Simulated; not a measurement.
A structure of PbTiO3/SrHfO3 cubic perovskite (001) superlattice Hf3Pb4Sr4Ti5O24 on PbTiO3, with like interfaces (PbTiO3 and SrHfO3 held in this type, which need not be the stable form; untilted and non-polar, as the cell's symmetry holds it, where a distortion can lie lower) off equilibrium:

```yaml
crystal:
  lattice:
    - [3.96653, 0.00000, 0.00000]
    - [0.00000, 3.96653, 0.00000]
    - [0.00000, 0.00000, 32.74282]
  atoms:
    - { symbol: Pb, position: [0.00000, 0.00000, 0.06057] }
    - { symbol: O, position: [0.50000, 0.50000, 0.06057] }
    - { symbol: Ti, position: [0.50000, 0.50000, 0.12114] }
    - { symbol: O, position: [0.50000, 0.00000, 0.12114] }
    - { symbol: O, position: [0.00000, 0.50000, 0.12114] }
    - { symbol: Pb, position: [0.00000, 0.00000, 0.18171] }
    - { symbol: O, position: [0.50000, 0.50000, 0.18171] }
    - { symbol: Ti, position: [0.50000, 0.50000, 0.24228] }
    - { symbol: O, position: [0.50000, 0.00000, 0.24228] }
    - { symbol: O, position: [0.00000, 0.50000, 0.24228] }
    - { symbol: Pb, position: [0.00000, 0.00000, 0.30285] }
    - { symbol: O, position: [0.50000, 0.50000, 0.30285] }
    - { symbol: Ti, position: [0.50000, 0.50000, 0.36343] }
    - { symbol: O, position: [0.50000, 0.00000, 0.36343] }
    - { symbol: O, position: [0.00000, 0.50000, 0.36343] }
    - { symbol: Pb, position: [0.00000, 0.00000, 0.42400] }
    - { symbol: O, position: [0.50000, 0.50000, 0.42400] }
    - { symbol: Ti, position: [0.50000, 0.50000, 0.48457] }
    - { symbol: O, position: [0.50000, 0.00000, 0.48457] }
    - { symbol: O, position: [0.00000, 0.50000, 0.48457] }
    - { symbol: Sr, position: [0.00000, 0.00000, 0.54734] }
    - { symbol: O, position: [0.50000, 0.50000, 0.54734] }
    - { symbol: Hf, position: [0.50000, 0.50000, 0.61232] }
    - { symbol: O, position: [0.50000, 0.00000, 0.61232] }
    - { symbol: O, position: [0.00000, 0.50000, 0.61232] }
    - { symbol: Sr, position: [0.00000, 0.00000, 0.67730] }
    - { symbol: O, position: [0.50000, 0.50000, 0.67730] }
    - { symbol: Hf, position: [0.50000, 0.50000, 0.74228] }
    - { symbol: O, position: [0.50000, 0.00000, 0.74228] }
    - { symbol: O, position: [0.00000, 0.50000, 0.74228] }
    - { symbol: Sr, position: [0.00000, 0.00000, 0.80726] }
    - { symbol: O, position: [0.50000, 0.50000, 0.80726] }
    - { symbol: Hf, position: [0.50000, 0.50000, 0.87224] }
    - { symbol: O, position: [0.50000, 0.00000, 0.87224] }
    - { symbol: O, position: [0.00000, 0.50000, 0.87224] }
    - { symbol: Sr, position: [0.00000, 0.00000, 0.93722] }
    - { symbol: O, position: [0.50000, 0.50000, 0.93722] }
    - { symbol: Ti, position: [0.50000, 0.50000, 0.00000] }
    - { symbol: O, position: [0.50000, 0.00000, 0.00000] }
    - { symbol: O, position: [0.00000, 0.50000, 0.00000] }
```

All values below come from PBE (plane waves to 420 eV, PAW). Scalar-relativistic, without spin–orbit coupling; the runs are not spin-polarised. Its k-point mesh 6×6×1, Fermi–Dirac width 0.01 eV.

What forces act on the atoms (eV/Å, in the order given), and what is the pressure?


```tsv
atom	Fx	Fy	Fz
Pb1	0.000	0.000	-0.029
O2	0.000	0.000	-0.090
Ti3	0.000	0.000	0.020
O4	0.000	0.000	0.004
O5	0.000	0.000	0.004
Pb6	0.000	0.000	-0.003
O7	0.000	0.000	-0.005
Ti8	0.000	0.000	0.000
O9	0.000	0.000	0.000
O10	0.000	0.000	0.000
Pb11	0.000	0.000	0.003
O12	0.000	0.000	0.005
Ti13	0.000	0.000	-0.020
O14	0.000	0.000	-0.004
O15	0.000	0.000	-0.004
Pb16	0.000	0.000	0.029
O17	0.000	0.000	0.090
Ti18	0.000	0.000	0.339
O19	0.000	0.000	0.341
O20	0.000	0.000	0.341
Sr21	0.000	0.000	-0.264
O22	0.000	0.000	-0.792
Hf23	0.000	0.000	0.027
O24	0.000	0.000	0.018
O25	0.000	0.000	0.018
Sr26	0.000	0.000	-0.015
O27	0.000	0.000	-0.020
Hf28	0.000	0.000	0.000
O29	0.000	0.000	0.000
O30	0.000	0.000	0.000
Sr31	0.000	0.000	0.015
O32	0.000	0.000	0.020
Hf33	0.000	0.000	-0.027
O34	0.000	0.000	-0.018
O35	0.000	0.000	-0.018
Sr36	0.000	0.000	0.264
O37	0.000	0.000	0.792
Ti38	0.000	0.000	-0.339
O39	0.000	0.000	-0.341
O40	0.000	0.000	-0.341
```

Pressure: 4.25 GPa.
